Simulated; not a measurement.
Take SrTe in the rock salt structure (space group Fm-3m, No. 225; a = 6.719 Å) as the base. Axes: x, y, z lie along the cube axes.

Calculations: DFT with PBE, PAW potentials and a 420 eV plane-wave cutoff, no spin-orbit coupling.

For the base:

The smallest direct gap is 2.50 eV.

One thing is altered: compressive biaxial strain of 1.67 % in the plane normal to [111], as in epitaxy on a mismatched substrate; the out-of-plane cell vector and the atoms relax.

Q: How does this affect the energy relative to the base?

A: The energy grows by 3.7 meV/atom.

Q: How does this affect the smallest direct gap?

A: The smallest direct gap falls by 0.10 eV to 2.40 eV.

Spin-orbit coupling, missing from the scalar runs, can matter with Te. No phonon test of stability was made.
